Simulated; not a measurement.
Start from MgO in the rock salt structure (space group Fm-3m, No. 225).

```xyz
2
Lattice="0.0000 2.1038 2.1038 2.1038 0.0000 2.1038 2.1038 2.1038 0.0000" Properties=species:S:1:pos:R:3 pbc="T T T"
O      0.0000     0.0000     0.0000
Mg     2.1038     2.1038     2.1038
```

Cartesian axes are those of the cell as printed.

Method: r2SCAN, no spin-orbit coupling, earlier PAW set.

Strains are applied to the cell and any free atomic positions relax.

One change was made to it. Results:

The pressure (mean of the normal stresses, compression positive) goes from zero to 0.27 GPa; the band gap increases by 0.015 eV, from 5.68 eV to 5.69 eV.

**Question.** Which of these changes matches the shifts?
A) tensor shear ε_xz = −0.69 %
B) isotropic strain −0.63 %
C) uniaxial strain ε_yy = −0.16 %

**Answer.** C, uniaxial strain ε_yy = −0.16 %. For comparison, the band gap in the other runs: tensor shear ε_xz = −0.69 % gives 5.62 eV; isotropic strain −0.63 % gives 5.87 eV.

Gaps are read on the SCF mesh and a high-symmetry path. Whether these cells are dynamically stable was not tested.
